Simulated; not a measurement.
A structure of GaSe on GaSe on GaSe (facing Se atop Se, which symmetry holds and which is mostly a maximum against sliding) off equilibrium:

```xyz
12
Lattice="3.7709 0.0000 0.0000 -1.8855 3.2657 0.0000 0.0000 0.0000 38.6000" Properties=species:S:1:pos:R:3 pbc="T T T"
Se     1.8855     1.0886     9.0000
Ga     0.0000     2.1771    10.1700
Ga     0.0000     2.1771    12.6300
Se     1.8855     1.0886    13.8000
Se     1.8855     1.0886    16.9000
Ga     0.0000     2.1771    18.0700
Ga     0.0000     2.1771    20.5300
Se     1.8855     1.0886    21.7000
Se     1.8855     1.0886    24.8000
Ga     0.0000     2.1771    25.9700
Ga     0.0000     2.1771    28.4300
Se     1.8855     1.0886    29.6000
```

Computed with PBE+D3(BJ) (plane waves to 420 eV, PAW). Scalar-relativistic, without spin–orbit coupling. Its k-point mesh 9×9×1, Fermi–Dirac width 0.01 eV. A dipole correction is on.

Task: What forces act on the atoms (eV/Å, in the order given)?

Result: 
| atom | Fx | Fy | Fz |
|---|---|---|---|
| Se1 | 0.000 | 0.000 | -0.076 |
| Ga2 | 0.000 | 0.000 | 0.158 |
| Ga3 | 0.000 | 0.000 | -0.317 |
| Se4 | 0.000 | 0.000 | -0.518 |
| Se5 | 0.000 | 0.000 | 0.529 |
| Ga6 | 0.000 | 0.000 | 0.303 |
| Ga7 | 0.000 | 0.000 | -0.303 |
| Se8 | 0.000 | 0.000 | -0.529 |
| Se9 | 0.000 | 0.000 | 0.518 |
| Ga10 | 0.000 | 0.000 | 0.317 |
| Ga11 | 0.000 | 0.000 | -0.158 |
| Se12 | 0.000 | 0.000 | 0.076 |
